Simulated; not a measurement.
B interstitial in TiSi2 (Fddd). These are PBE, PAW (plane waves to 420 eV) values and carry that method's errors.

Input file:

Input:
```yaml
crystal:
  lattice:
    - [9.61248166, 0.0, 0.0]
    - [0.0, 8.26800779, 0.0]
    - [0.0, 0.0, 8.5621661]
  atoms:
    - { symbol: Ti, position: [0.0, 0.0, 0.5] }
    - { symbol: Ti, position: [0.0, 0.5, 0.0] }
    - { symbol: Ti, position: [0.125, 0.25, 0.75] }
    - { symbol: Ti, position: [0.125, 0.75, 0.25] }
    - { symbol: Ti, position: [0.25, 0.0, 0.0] }
    - { symbol: Ti, position: [0.25, 0.5, 0.5] }
    - { symbol: Ti, position: [0.375, 0.25, 0.25] }
    - { symbol: Ti, position: [0.375, 0.75, 0.75] }
    - { symbol: Si, position: [0.0, 0.1631088, 0.0] }
    - { symbol: Si, position: [0.0, 0.3368912, 0.5] }
    - { symbol: Si, position: [0.0, 0.6631088, 0.5] }
    - { symbol: Si, position: [0.0, 0.8368912, 0.0] }
    - { symbol: Si, position: [0.125, 0.0868912, 0.25] }
    - { symbol: Si, position: [0.125, 0.4131088, 0.25] }
    - { symbol: Si, position: [0.125, 0.5868912, 0.75] }
    - { symbol: Si, position: [0.125, 0.9131088, 0.75] }
    - { symbol: Si, position: [0.25, 0.1631088, 0.5] }
    - { symbol: Si, position: [0.25, 0.3368912, 0.0] }
    - { symbol: Si, position: [0.25, 0.6631088, 0.0] }
    - { symbol: Si, position: [0.25, 0.8368912, 0.5] }
    - { symbol: Si, position: [0.375, 0.0868912, 0.75] }
    - { symbol: Si, position: [0.375, 0.4131088, 0.75] }
    - { symbol: Si, position: [0.375, 0.5868912, 0.25] }
    - { symbol: Si, position: [0.375, 0.9131088, 0.25] }
    - { symbol: Ti, position: [0.5, 0.0, 0.5] }
    - { symbol: Ti, position: [0.5, 0.5, 0.0] }
    - { symbol: Ti, position: [0.625, 0.25, 0.75] }
    - { symbol: Ti, position: [0.625, 0.75, 0.25] }
    - { symbol: Ti, position: [0.75, 0.0, 0.0] }
    - { symbol: Ti, position: [0.75, 0.5, 0.5] }
    - { symbol: Ti, position: [0.875, 0.25, 0.25] }
    - { symbol: Ti, position: [0.875, 0.75, 0.75] }
    - { symbol: Si, position: [0.5, 0.1631088, 0.0] }
    - { symbol: Si, position: [0.5, 0.3368912, 0.5] }
    - { symbol: Si, position: [0.5, 0.6631088, 0.5] }
    - { symbol: Si, position: [0.5, 0.8368912, 0.0] }
    - { symbol: Si, position: [0.625, 0.0868912, 0.25] }
    - { symbol: Si, position: [0.625, 0.4131088, 0.25] }
    - { symbol: Si, position: [0.625, 0.5868912, 0.75] }
    - { symbol: Si, position: [0.625, 0.9131088, 0.75] }
    - { symbol: Si, position: [0.75, 0.1631088, 0.5] }
    - { symbol: Si, position: [0.75, 0.3368912, 0.0] }
    - { symbol: Si, position: [0.75, 0.6631088, 0.0] }
    - { symbol: Si, position: [0.75, 0.8368912, 0.5] }
    - { symbol: Si, position: [0.875, 0.0868912, 0.75] }
    - { symbol: Si, position: [0.875, 0.4131088, 0.75] }
    - { symbol: Si, position: [0.875, 0.5868912, 0.25] }
    - { symbol: Si, position: [0.875, 0.9131088, 0.25] }
    - { symbol: B, position: [0.0, 0.0, 0.1288] }
  host:
    repeats: [2, 1, 1]
    atoms:
      - { symbol: Ti, position: [0.0, 0.0, 0.5] }
      - { symbol: Ti, position: [0.0, 0.5, 0.0] }
      - { symbol: Ti, position: [0.25, 0.25, 0.75] }
      - { symbol: Ti, position: [0.25, 0.75, 0.25] }
      - { symbol: Ti, position: [0.5, 0.0, 0.0] }
      - { symbol: Ti, position: [0.5, 0.5, 0.5] }
      - { symbol: Ti, position: [0.75, 0.25, 0.25] }
      - { symbol: Ti, position: [0.75, 0.75, 0.75] }
      - { symbol: Si, position: [0.0, 0.1631088, 0.0] }
      - { symbol: Si, position: [0.0, 0.3368912, 0.5] }
      - { symbol: Si, position: [0.0, 0.6631088, 0.5] }
      - { symbol: Si, position: [0.0, 0.8368912, 0.0] }
      - { symbol: Si, position: [0.25, 0.0868912, 0.25] }
      - { symbol: Si, position: [0.25, 0.4131088, 0.25] }
      - { symbol: Si, position: [0.25, 0.5868912, 0.75] }
      - { symbol: Si, position: [0.25, 0.9131088, 0.75] }
      - { symbol: Si, position: [0.5, 0.1631088, 0.5] }
      - { symbol: Si, position: [0.5, 0.3368912, 0.0] }
      - { symbol: Si, position: [0.5, 0.6631088, 0.0] }
      - { symbol: Si, position: [0.5, 0.8368912, 0.5] }
      - { symbol: Si, position: [0.75, 0.0868912, 0.75] }
      - { symbol: Si, position: [0.75, 0.4131088, 0.75] }
      - { symbol: Si, position: [0.75, 0.5868912, 0.25] }
      - { symbol: Si, position: [0.75, 0.9131088, 0.25] }
basis:
  ecutwfc: 420
  ecutrho_ratio: 4
  xc_grid: 2
kpoints:
  mp_grid: { grid: [4, 5, 4], shift: [0.5, 0.0, 0.5] }
hamiltonian:
  xc: pbe
  dispersion: none
  pseudopotentials: { paw: { folder: ./paw }, kind: paw }
scf:
  n_extra_bands: 42
  occupations: { method: fermi_dirac, width: 0.05 }
relax:
  f_tol: 0.02
  max_steps: 90
checkpoint:
  write: qp0m0.run
  write_every: 1000
output:
  forces: true
```

Program output, shortened and rounded:

```
Relaxation: its limit of steps is 90 (relax.max_steps)
WARN dft: RAYON_NUM_THREADS=4 ignored (pool sized by the plan → 4); use --threads N
Pseudopotentials: kind: paw
Pseudopotential: Ti, paw, valence charge 12
Pseudopotential: Si, paw, valence charge 4
Pseudopotential: B, paw, valence charge 3
Functional definition: PBE
Crystal: 49 atoms, lattice volume = 680.487 Å³
Basis set: ecut = 420 eV, 13311 PW (Γ), exchange–correlation on 144×120×120 points (8 copies of the dense FFT grid, shifted against one another)
Bands: 204, of which v1, the nominal top of the filled ones, is band 162 counted from 1 (161 counted from 0)
Symmetry: 2 space group operations
Space group: P2 (ITA 3), of the structure as read, at distance tolerance 8.8e-5 Å
k-points: 20 of 80 (time reversal used)
Initial density: superposition of atomic densities (chi_scale 0.1, normalization cell, long waves kept (reshape's long-wave potential 0.04 eV rms))
Initial wavefunctions: pseudopotential atomic-orbital guess
Eigensolver: davidson
Functional: x = pbe(κ = 0.804, μ = 0.219515), c = pbe(β = 0.066725)
SCF iter   1: F=—  HF=-60525.874850 eV  |F-HF|=—  |Δ(HF+E_count)|=         —  Δρ=4.29e-2  dr2=2.17e1  ethr=3.10e-3  ⟨swp⟩=7.0  Hψ=18175  notcnv=0  defer=33
all-band conjugate gradients solve this SCF's bands
preconditioner: auto → Kerker (q_TF=auto, 2.410 Å⁻¹)
SCF iter   2: F=—  HF=-60521.554630 eV  |F-HF|=—  |Δ(HF+E_count)|=    4.32e0  Δρ=2.54e-2  dr2=6.98e0  ethr=3.10e-3  ⟨swp⟩=2.9  Hψ=7223  notcnv=0  defer=433
SCF iter   3: F=—  HF=-60519.338264 eV  |F-HF|=—  |Δ(HF+E_count)|=    2.22e0  Δρ=4.08e-3  dr2=1.51e-1  ethr=2.16e-3  ⟨swp⟩=3.8  Hψ=6326  notcnv=0  defer=433
SCF iter   4: F=—  HF=-60519.301122 eV  |F-HF|=—  |Δ(HF+E_count)|=   3.71e-2  Δρ=1.21e-3  dr2=9.58e-3  ethr=4.67e-5  ⟨swp⟩=3.2  Hψ=5699  notcnv=0  defer=436
SCF iter   5: F=—  HF=-60519.298490 eV  |F-HF|=—  |Δ(HF+E_count)|=   2.63e-3  Δρ=2.13e-4  dr2=2.91e-4  ethr=2.97e-6  ⟨swp⟩=2.0  Hψ=6029  notcnv=0  defer=436
SCF iter   6: F=—  HF=-60519.298485 eV  |F-HF|=—  |Δ(HF+E_count)|=   5.61e-6  Δρ=4.35e-5  dr2=1.36e-5  ethr=9.02e-8  ⟨swp⟩=2.0  Hψ=5587  notcnv=0  defer=436
SCF iter   7: F=-60519.298484 eV  HF=-60519.298484 eV  |F-HF|=2.45e-7  |Δ(HF+E_count)|=   8.62e-7  Δρ=7.23e-6  dr2=4.03e-7  ethr=3.10e-9  ⟨swp⟩=4.0  Hψ=10907  notcnv=0
SCF 1 converged in 7 iterations: F = -60519.298484 eV  dr2 = 4.03e-7
relax step   1: F+E_penalty+E_count = -60519.29848377 eV  Δ(F+E_penalty+E_count) = +0.000e0 eV  max|allowed force component| = 4.761e0 eV/Å  Δτ_max = 0.0000 Å  (7 SCF iters, dr2 threshold 1.00e-5 eV, accepted)
relax step   2: F+E_penalty+E_count = -60521.49652532 eV  Δ(F+E_penalty+E_count) = -2.198e0 eV  max|allowed force component| = 2.449e0 eV/Å  Δτ_max = 0.1081 Å  (6 SCF iters, dr2 threshold 1.00e-4 eV, accepted)
relax step   3: F+E_penalty+E_count = -60522.57964957 eV  Δ(F+E_penalty+E_count) = -1.083e0 eV  max|allowed force component| = 5.984e-1 eV/Å  Δτ_max = 0.1555 Å  (6 SCF iters, dr2 threshold 1.00e-4 eV, accepted)
relax step   4: F+E_penalty+E_count = -60522.12389016 eV  Δ(F+E_penalty+E_count) = +4.558e-1 eV  max|allowed force component| = 9.167e-1 eV/Å  Δτ_max = 0.2000 Å  (6 SCF iters, dr2 threshold 2.24e-5 eV, rejected (line search))
relax step   5: F+E_penalty+E_count = -60522.67166282 eV  Δ(F+E_penalty+E_count) = -9.201e-2 eV  max|allowed force component| = 3.290e-1 eV/Å  Δτ_max = 0.0792 Å  (8 SCF iters, accepted)
relax step   6: F+E_penalty+E_count = -60522.68933630 eV  Δ(F+E_penalty+E_count) = -1.767e-2 eV  max|allowed force component| = 2.535e-2 eV/Å  Δτ_max = 0.0379 Å  (6 SCF iters, dr2 threshold 6.76e-6 eV, accepted)
relax step   7: F+E_penalty+E_count = -60522.68981219 eV  Δ(F+E_penalty+E_count) = -4.759e-4 eV  max|allowed force component| = 6.716e-3 eV/Å  Δτ_max = 0.0069 Å  (6 SCF iters, accepted)
NSCF: frozen V_eff on 20 k-points
the band table was solved once a step of the walk had ended and its energy, with any forces and stress, was formed, with the checks that follow a solve (17462 …
the relaxation is at rest under the 2 symmetry operations that the run kept from its start: a minimum is not shown …
SCF converged after 6 iterations
Free energy (F): -60522.689812 eV
Harris-Foulkes:  -60522.689812 eV  (|F-HF|=1.48e-9)
Internal energy: -60522.569588 eV  (E = F + TS)
E sigma→0 (E₀):  -60522.629700 eV
Entropy (-TS):   -0.120225 eV (-2.454 meV/atom)
Fermi energy:    12.671484 eV
--- Per-component energies (eV) ---
  E_band       = -1728.820973
  E_kinetic    = 5931.717937
  E_local      = -17124.665346  (includes V_loc(G=0)·N_el)
  E_nonlocal   = 1695.515692
  E_hartree    = 7283.232081
  E_xc         = -3753.084664
  E_vxc        = -3969.904633  (∫ρ·V_xc dr)
  E_paw        = -33118.732066  (= ΣΔE_a)
  E_vpaw       = -2827.954447  (= ΣTr[D̂ρ^β])
  E_aug_tail   = -0.000130  (compensation charges beyond the density's cutoff)
  E_ewald      = -21436.553093
  E_smearing   = -0.120225  (= −TS)
  E_closure    = -0.000000  (closes the sum)
  Σ components = -60522.689812   (vs F -60522.689812, Δ=0.00e0)
  [band-id]    e_kinetic+e_local+e_nonlocal+2·e_hartree+e_vxc+e_vpaw+e_augmentation_tail = -1728.826763   (vs E_band -1728.820973, Δ=-5.79e-3)
--- Forces (eV/Å), atoms counted from 1 ---
  atom   1  Ti     0.00000000     0.00000000     0.00048839
  atom   2  Ti     0.00000000     0.00000000    -0.00145798
  atom   3  Ti    -0.00144735     0.00041875    -0.00083017
  atom   4  Ti     0.00531852    -0.00386352     0.00086355
  atom   5  Ti    -0.00121610     0.00357590     0.00501962
  atom   6  Ti     0.00177767    -0.00338821    -0.00364609
  atom   7  Ti    -0.00161561    -0.00408349    -0.00099912
  atom   8  Ti     0.00109009     0.00110208    -0.00134420
  atom   9  Si    -0.00015671     0.00313439     0.00340851
  atom  10  Si     0.00078035     0.00013488    -0.00012757
  atom  11  Si    -0.00078035    -0.00013488    -0.00012757
  atom  12  Si     0.00015671    -0.00313439     0.00340851
  atom  13  Si     0.00307996     0.00018826    -0.00190134
  atom  14  Si    -0.00032063    -0.00011204    -0.00201289
  atom  15  Si     0.00195616     0.00105912    -0.00223117
  atom  16  Si     0.00124500     0.00044712    -0.00172999
  atom  17  Si     0.00358997     0.00155072     0.00133585
  atom  18  Si     0.00116190    -0.00007035    -0.00057422
  atom  19  Si    -0.00148240     0.00099061    -0.00054064
  atom  20  Si     0.00077140     0.00022963     0.00156629
  atom  21  Si    -0.00137200     0.00018532     0.00202685
  atom  22  Si    -0.00149311     0.00029590    -0.00014952
  atom  23  Si    -0.00016059     0.00098753    -0.00018952
  atom  24  Si     0.00335250     0.00041677     0.00143152
  atom  25  Ti     0.00000000     0.00000000     0.00671632
  atom  26  Ti     0.00000000     0.00000000    -0.00502760
  atom  27  Ti    -0.00109009    -0.00110208    -0.00134420
  atom  28  Ti     0.00161561     0.00408349    -0.00099912
  atom  29  Ti     0.00121610    -0.00357590     0.00501962
  atom  30  Ti    -0.00177767     0.00338821    -0.00364609
  atom  31  Ti    -0.00531852     0.00386352     0.00086355
  atom  32  Ti     0.00144735    -0.00041875    -0.00083017
  atom  33  Si     0.00137920    -0.00196040    -0.00144987
  atom  34  Si     0.00259783    -0.00047114     0.00010026
  atom  35  Si    -0.00259783     0.00047114     0.00010026
  atom  36  Si    -0.00137920     0.00196040    -0.00144987
  atom  37  Si    -0.00335250    -0.00041677     0.00143152
  atom  38  Si     0.00016059    -0.00098753    -0.00018952
  atom  39  Si     0.00149311    -0.00029590    -0.00014952
  atom  40  Si     0.00137200    -0.00018532     0.00202685
  atom  41  Si    -0.00077140    -0.00022963     0.00156629
  atom  42  Si     0.00148240    -0.00099061    -0.00054064
  atom  43  Si    -0.00116190     0.00007035    -0.00057422
  atom  44  Si    -0.00358997    -0.00155072     0.00133585
  atom  45  Si    -0.00124500    -0.00044712    -0.00172999
  atom  46  Si    -0.00195616    -0.00105912    -0.00223117
  atom  47  Si     0.00032063     0.00011204    -0.00201289
  atom  48  Si    -0.00307996    -0.00018826    -0.00190134
  atom  49  B      0.00000000     0.00000000     0.00323375
  max |Σ_I F_I| component: 5.15e-6 eV/Å
--- Relaxed structure (7 steps of the walk, 6 accepted, 0 SCFs on fresh bases) ---
  F+E_penalty+E_count = -60522.68981219 eV   max|allowed force component| = 6.716e-3 eV/Å
  atoms:
    - { symbol: Ti, position: [-1.62972e-19, -1.04906e-19, 0.494304] }
    - { symbol: Ti, position: [-1.62972e-19, 0.5, -0.001215] }
    - { symbol: Ti, position: [0.126407, 0.251824, 0.746707] }
    - { symbol: Ti, position: [0.121961, 0.757575, 0.247078] }
    - { symbol: Ti, position: [0.244539, -0.000507, 0.002518] }
    - { symbol: Ti, position: [0.249877, 0.500356, 0.499629] }
    - { symbol: Ti, position: [0.377635, 0.253620, 0.249705] }
    - { symbol: Ti, position: [0.374571, 0.750340, 0.750021] }
    - { symbol: Si, position: [-0.008432, 0.181475, -0.019555] }
    - { symbol: Si, position: [2.56387e-05, 0.337518, 0.498123] }
    - { symbol: Si, position: [-2.56387e-05, 0.662482, 0.498123] }
    - { symbol: Si, position: [0.008432, 0.818525, -0.019555] }
    - { symbol: Si, position: [0.149001, 0.107878, 0.267857] }
    - { symbol: Si, position: [0.125610, 0.417164, 0.248267] }
    - { symbol: Si, position: [0.125807, 0.587213, 0.748376] }
    - { symbol: Si, position: [0.126439, 0.917538, 0.743817] }
    - { symbol: Si, position: [0.261002, 0.166760, 0.509801] }
    - { symbol: Si, position: [0.250621, 0.337644, -0.001805] }
    - { symbol: Si, position: [0.251944, 0.661871, -6.07578e-05] }
    - { symbol: Si, position: [0.251427, 0.836519, 0.497376] }
    - { symbol: Si, position: [0.376940, 0.084701, 0.755693] }
    - { symbol: Si, position: [0.375945, 0.413735, 0.749730] }
    - { symbol: Si, position: [0.373991, 0.588259, 0.250120] }
    - { symbol: Si, position: [0.376755, 0.913041, 0.250294] }
    - { symbol: Ti, position: [0.5, -1.04906e-19, 0.502297] }
    - { symbol: Ti, position: [0.5, 0.5, 0.000645] }
    - { symbol: Ti, position: [0.625429, 0.249660, 0.750021] }
    - { symbol: Ti, position: [0.622365, 0.746380, 0.249705] }
    - { symbol: Ti, position: [0.755461, 0.000507, 0.002518] }
    - { symbol: Ti, position: [0.750123, 0.499644, 0.499629] }
    - { symbol: Ti, position: [0.878039, 0.242425, 0.247078] }
    - { symbol: Ti, position: [0.873593, 0.748176, 0.746707] }
    - { symbol: Si, position: [0.501221, 0.163239, 0.000766] }
    - { symbol: Si, position: [0.501806, 0.339053, 0.500978] }
    - { symbol: Si, position: [0.498194, 0.660947, 0.500978] }
    - { symbol: Si, position: [0.498779, 0.836761, 0.000766] }
    - { symbol: Si, position: [0.623245, 0.086959, 0.250294] }
    - { symbol: Si, position: [0.626009, 0.411741, 0.250120] }
    - { symbol: Si, position: [0.624055, 0.586265, 0.749730] }
    - { symbol: Si, position: [0.623060, 0.915299, 0.755693] }
    - { symbol: Si, position: [0.748573, 0.163481, 0.497376] }
    - { symbol: Si, position: [0.748056, 0.338129, -6.07578e-05] }
    - { symbol: Si, position: [0.749379, 0.662356, -0.001805] }
    - { symbol: Si, position: [0.738998, 0.833240, 0.509801] }
    - { symbol: Si, position: [0.873561, 0.082462, 0.743817] }
    - { symbol: Si, position: [0.874193, 0.412787, 0.748376] }
    - { symbol: Si, position: [0.874390, 0.582836, 0.248267] }
    - { symbol: Si, position: [0.850999, 0.892122, 0.267857] }
    - { symbol: B, position: [-1.62972e-19, -1.04906e-19, 0.141895] }
```
